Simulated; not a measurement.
# By hand: formation energy of BN (Pm-3n) from the elements

This concerns the formation energy of BN (Pm-3n) from the elements. Reaction: B (R-3m) + 1/2 N2 (gas) → BN (Pm-3n). Negative: the products are lower in energy. The value is per atom of the solid.

BN (Pm-3n), 12 atoms in the cell; this is a structure built by hand that this text hasn't matched to a measured one. Conventional cell: a = b = c = 4.4396 Å, α = β = γ = 90.00°.

Setting: static, neutral cells (PAW) whose structures rest at the PBE level. The program runs with its PAW set soft_1. Other levels take these structures, unless marked own geometry. A dispersion term (D3(BJ), or D4 for r2SCAN) was computed beside these levels and is taken off wherever the name lacks it.

Total energies of the cells in eV, at zero smearing width. They compare only within one column; the weights balance every element.

| cell | atoms | weight | PBE | r2SCAN (own geometry) |
|---|---|---|---|---|
| BN (Pm-3n) | 12 | +2 | -3250.59050 | -3260.41703 |
| B (R-3m) | 12 | −1 | -1870.99274 | -1878.64917 |
| N2 (gas) | 2 | −6 | -768.03289 | -769.62876 |

PBE: 2 × (-3250.59050) − (-1870.99274) − 6 × (-768.03289) = -21.991 eV; dividing by 24 atoms gives -0.92 eV/atom.

r2SCAN (own geometry): 2 × (-3260.41703) − (-1878.64917) − 6 × (-769.62876) = -24.412 eV; dividing by 24 atoms gives -1.02 eV/atom.

What follows from the PBE value: A formula unit of BN has 2 atoms, so it forms with -0.9163 × 2 = -1.833 eV, or -176.9 kJ/mol at 96.485 kJ/mol per eV.
